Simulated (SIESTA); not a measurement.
Short convergence ladders for TiC (I4mm, 2 atoms in the cell)

```yaml
crystal:
  lattice:
    - [0.00000, 2.15850, 2.15850]
    - [2.15850, 0.00000, 2.15850]
    - [2.15850, 2.15850, 0.00000]
  atoms:
    - { symbol: Ti, position: [0.01158, 0.01158, 0.98842] }
    - { symbol: C, position: [0.50000, 0.50000, 0.50000] }
```

Base method: GGA PBE, numerical atomic orbitals TZP, PseudoDojo PBE standard norm-conserving potentials (rewritten from UPF to PSML) (SIESTA).

Base settings: XC.functional = GGA; XC.authors = PBE; potentials = PseudoDojo PBE standard; PAO.BasisSize = TZP; PAO.EnergyShift = 0.005 Ry; MeshCutoff = 300 Ry; kgrid.MonkhorstPack = 6 6 6; OccupationFunction = FD; ElectronicTemperature = 0.1 eV; MaxSCFIterations = 150.

Core times come from one kind of shared machine, to one figure; runs under 30 s give none.

**Shifted k-point meshes**

Only quantities that move along the ladder and can be compared are tabulated.

```tsv
kgrid.MonkhorstPack	free energy less the last step's (meV/atom)	pressure (GPa)	largest difference of a force vector from the last step's (eV/Å)	core time / last (rough)
2 2 2 shifted by 0.5 0.5 0.5	-80.02	2.34	0.550	–
4 4 4 shifted by 0.5 0.5 0.5	13.86	2.29	0.197	–
6 6 6 shifted by 0.5 0.5 0.5	3.47	2.15	0.049	–
8 8 8 shifted by 0.5 0.5 0.5	0.36	2.09	0.019	0.2
10 10 10 shifted by 0.5 0.5 0.5	-0.10	2.07	0.011	0.2
19 19 19 shifted by 0.5 0.5 0.5	0.00	2.07	0.000	1
```

Coarsest kgrid.MonkhorstPack that holds the pressure within 0.1 GPa of the last step, with all finer ones: 6 6 6 shifted by 0.5 0.5 0.5; the step before is off by 0.22 GPa.

Coarsest kgrid.MonkhorstPack that holds the free energy within 2 meV/atom of the last step, with all finer ones: 8 8 8 shifted by 0.5 0.5 0.5, at about 0.2 of the last step's time; the step before is off by 3.5 meV/atom.

Coarsest kgrid.MonkhorstPack that holds the forces within 0.01 eV/Å: not settled: the last two steps still differ by 0.011 eV/Å, over half the tolerance, so the ladder does not show it.

**The k-point mesh at a smearing width of 0.3 eV**

In this ladder: ElectronicTemperature = 0.3 eV.

Only quantities that move along the ladder and can be compared are tabulated.

| kgrid.MonkhorstPack | free energy less the last step's (meV/atom) | pressure (GPa) | largest difference of a force vector from the last step's (eV/Å) |
|---|---|---|---|
| 5 5 5 | 5.41 | 2.70 | 0.012 |
| 7 7 7 | 1.12 | 2.60 | 0.002 |
| 14 14 14 | 0.01 | 2.55 | 0.000 |
| 17 17 17 | 0.00 | 2.55 | 0.000 |
| 26 26 26 | 0.00 | 2.55 | 0.000 |

Coarsest kgrid.MonkhorstPack that holds the free energy within 0.5 meV/atom of the last step, with all finer ones: 14 14 14; the step before is off by 1.1 meV/atom.

Coarsest kgrid.MonkhorstPack that holds the forces within 0.01 eV/Å of the last step, with all finer ones: 7 7 7; the step before is off by 0.012 eV/Å.

Coarsest kgrid.MonkhorstPack that holds the pressure within 0.1 GPa of the last step, with all finer ones: 7 7 7; the step before is off by 0.15 GPa.

**The width of Methfessel-Paxton smearing**

In this ladder: kgrid.MonkhorstPack = 10 10 10; OccupationFunction = MP; OccupationMPOrder = 1.

Narrow widths need finer meshes than wide ones, so the last steps can hold mesh noise.

Only quantities that move along the ladder and can be compared are tabulated; pressure and forces are left out, as mesh noise rules them at narrow widths.

```csv
ElectronicTemperature,free energy less the last step's (meV/atom)
1 eV,9.53
0.5 eV,0.66
0.3 eV,0.11
0.1 eV,0.00
```

Widest ElectronicTemperature that holds the free energy within 2 meV/atom of the last step, with all finer ones: 0.5 eV; the step before is off by 9.5 meV/atom.

On the base run: the starting cell has typed, rounded lattice constants, without a prior relaxation at this level. Its lattice was rescaled by up to half a per cent. One atom was moved a little off its site on purpose. Spin polarisation is off. Values carry the incompleteness of an atom-centred basis. Without a gap this mesh is coarse (it stands for a supercell whose shortest vector is 18 Å).

Left out of this page: 2 runs of the series outside the window shown, repeating another row's setting, or not comparable.
